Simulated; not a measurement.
Start of a relaxation of (MgSe)7/(HgSe)7 zinc blende (110) superlattice on HgSe (MgSe held in this type, which need not be the stable form):

```yaml
crystal:
  lattice:
    - [4.42790, 0.00000, 0.00000]
    - [0.00000, 6.25722, 0.00000]
    - [0.00000, 0.00000, 29.82063]
  atoms:
    - { symbol: Mg, position: [0.00000, 0.00000, 0.00000] }
    - { symbol: Se, position: [0.50000, 0.25000, 0.00000] }
    - { symbol: Mg, position: [0.50000, 0.50000, 0.06861] }
    - { symbol: Se, position: [0.00000, 0.75000, 0.06861] }
    - { symbol: Mg, position: [0.00000, 0.00000, 0.13723] }
    - { symbol: Se, position: [0.50000, 0.25000, 0.13723] }
    - { symbol: Mg, position: [0.50000, 0.50000, 0.20584] }
    - { symbol: Se, position: [0.00000, 0.75000, 0.20584] }
    - { symbol: Mg, position: [0.00000, 0.00000, 0.27446] }
    - { symbol: Se, position: [0.50000, 0.25000, 0.27446] }
    - { symbol: Mg, position: [0.50000, 0.50000, 0.34307] }
    - { symbol: Se, position: [0.00000, 0.75000, 0.34307] }
    - { symbol: Mg, position: [0.00000, 0.00000, 0.41169] }
    - { symbol: Se, position: [0.50000, 0.25000, 0.41169] }
    - { symbol: Hg, position: [0.50000, 0.50000, 0.48312] }
    - { symbol: Se, position: [0.00000, 0.75000, 0.48312] }
    - { symbol: Hg, position: [0.00000, 0.00000, 0.55736] }
    - { symbol: Se, position: [0.50000, 0.25000, 0.55736] }
    - { symbol: Hg, position: [0.50000, 0.50000, 0.63160] }
    - { symbol: Se, position: [0.00000, 0.75000, 0.63160] }
    - { symbol: Hg, position: [0.00000, 0.00000, 0.70584] }
    - { symbol: Se, position: [0.50000, 0.25000, 0.70584] }
    - { symbol: Hg, position: [0.50000, 0.50000, 0.78009] }
    - { symbol: Se, position: [0.00000, 0.75000, 0.78009] }
    - { symbol: Hg, position: [0.00000, 0.00000, 0.85433] }
    - { symbol: Se, position: [0.50000, 0.25000, 0.85433] }
    - { symbol: Hg, position: [0.50000, 0.50000, 0.92857] }
    - { symbol: Se, position: [0.00000, 0.75000, 0.92857] }
```

Method: PBE (plane waves to 420 eV, PAW). Spin–orbit coupling is left out. Its k-point mesh 7×5×1, Fermi–Dirac width 0.01 eV.

Held fixed: cell quantities a, b, angles; free forces relaxed under 0.02 eV/Å.

**Question.** What does it relax into, and how much energy is released?

**Answer.** The energy falls by 0.140 eV, and the end has space group Pmm2, which the start had and the run cannot lower.

```yaml
crystal:
  lattice:
    - [4.42790, 0.00000, 0.00000]
    - [0.00000, 6.25722, 0.00000]
    - [0.00000, 0.00000, 29.79640]
  atoms:
    - { symbol: Mg, position: [0.00000, 0.00093, 0.99963] }
    - { symbol: Se, position: [0.50000, 0.23249, 0.00118] }
    - { symbol: Mg, position: [0.50000, 0.50083, 0.06847] }
    - { symbol: Se, position: [0.00000, 0.73757, 0.06811] }
    - { symbol: Mg, position: [0.00000, 0.99929, 0.13699] }
    - { symbol: Se, position: [0.50000, 0.23777, 0.13706] }
    - { symbol: Mg, position: [0.50000, 0.49885, 0.20584] }
    - { symbol: Se, position: [0.00000, 0.73799, 0.20584] }
    - { symbol: Mg, position: [0.00000, 0.99929, 0.27470] }
    - { symbol: Se, position: [0.50000, 0.23777, 0.27463] }
    - { symbol: Mg, position: [0.50000, 0.50083, 0.34322] }
    - { symbol: Se, position: [0.00000, 0.73757, 0.34358] }
    - { symbol: Mg, position: [0.00000, 0.00093, 0.41206] }
    - { symbol: Se, position: [0.50000, 0.23249, 0.41051] }
    - { symbol: Hg, position: [0.50000, 0.50192, 0.48224] }
    - { symbol: Se, position: [0.00000, 0.75528, 0.48290] }
    - { symbol: Hg, position: [0.00000, 0.00672, 0.55694] }
    - { symbol: Se, position: [0.50000, 0.25728, 0.55747] }
    - { symbol: Hg, position: [0.50000, 0.50872, 0.63143] }
    - { symbol: Se, position: [0.00000, 0.75883, 0.63159] }
    - { symbol: Hg, position: [0.00000, 0.00879, 0.70584] }
    - { symbol: Se, position: [0.50000, 0.25910, 0.70584] }
    - { symbol: Hg, position: [0.50000, 0.50872, 0.78026] }
    - { symbol: Se, position: [0.00000, 0.75883, 0.78010] }
    - { symbol: Hg, position: [0.00000, 0.00672, 0.85475] }
    - { symbol: Se, position: [0.50000, 0.25728, 0.85422] }
    - { symbol: Hg, position: [0.50000, 0.50192, 0.92945] }
    - { symbol: Se, position: [0.00000, 0.75528, 0.92879] }
```
